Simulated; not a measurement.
We consider TiAl3 (I4/mmm, No. 139), described by LDA (plane waves, PAW).

Run with plane-wave cutoff 520 eV, 24×24×24 k mesh, Fermi–Dirac smearing of width 0.034 eV, no spin polarisation, scalar-relativistic PAW data made under PBE.

Computed at the level's own relaxed cell.

Hill averages of the elastic tensor: K = 116.7 GPa, G = 97.1 GPa. Volume 15.145 Å³/atom, mean atomic mass 32.203 u.

**Question.** Work out the density, the sound velocities of a polycrystal and the elastic Debye temperature, and Pugh's ratio at this level.

**Answer.** ρ = 1.66054 × 32.203/15.145 = 3.531 g/cm³. v_l = √[(K + 4G/3)/ρ] = 8.350 km/s and v_t = √(G/ρ) = 5.244 km/s. The mean follows from 3/v_m³ = 1/v_l³ + 2/v_t³: v_m = 5.774 km/s. Θ_D = (ħ/k_B) v_m (6π²/V)^(1/3) = 76.38 K Å s/km × 5.774 × 1.5754 Å⁻¹ = 695 K, counting all atoms of the cell. K/G = 1.20, to be set beside Pugh's rough bound of 1.75 between brittle and ductile metals.
